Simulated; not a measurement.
## Ce, response to strain

The parent structure is Ce in the fcc (Cu type) structure (space group Fm-3m, No. 225; a = 4.751 Å; relaxed with 0.1 eV smearing). Axes: x, y, z lie along the cube axes.

Strains are applied to the cell and any free atomic positions relax; under biaxial strain the out-of-plane vector relaxes too.

Computed with PBE (PAW, no SOC), earlier PAW set.

Notes on the quantities. energy relative to the base: free energy F; pressure: mean of the normal stresses, compression positive.

```csv
change,energy relative to the base,pressure,volume per atom
base,0 meV/atom,0.0 GPa,26.81 Å³
"biaxial strain −0.62 %, plane normal [001], relaxed out of plane",+0.4 meV/atom,0.2 GPa,26.62 Å³
"biaxial strain +2.05 %, plane normal [001], relaxed out of plane",+4.5 meV/atom,-0.9 GPa,27.52 Å³
"biaxial strain −1.62 %, plane normal [111], relaxed out of plane",+4.7 meV/atom,1.2 GPa,25.98 Å³
isotropic strain −1.95 %,+11 meV/atom,(withheld),25.27 Å³
isotropic strain −0.61 %,+1.0 meV/atom,(withheld),26.32 Å³
isotropic strain +0.86 %,+1.9 meV/atom,-0.9 GPa,27.50 Å³
uniaxial strain ε_yy = +1.17 %,+0.6 meV/atom,-0.4 GPa,27.12 Å³
uniaxial strain ε_yy = +5.59 %,+13 meV/atom,-1.7 GPa,28.30 Å³
tensor shear ε_yz = +3.89 %,(withheld),0.3 GPa,26.77 Å³
```

What belongs in the blanks?


- isotropic strain −1.95 %, pressure: 2.4 GPa
- isotropic strain −0.61 %, pressure: 0.7 GPa
- tensor shear ε_yz = +3.89 %, energy relative to the base: +24 meV/atom

Open 4f shells without U are poorly described, and the f state was not checked. Stability against distortions was not tested. Seeded moments were not kept for the base. All final runs are without spin polarisation.
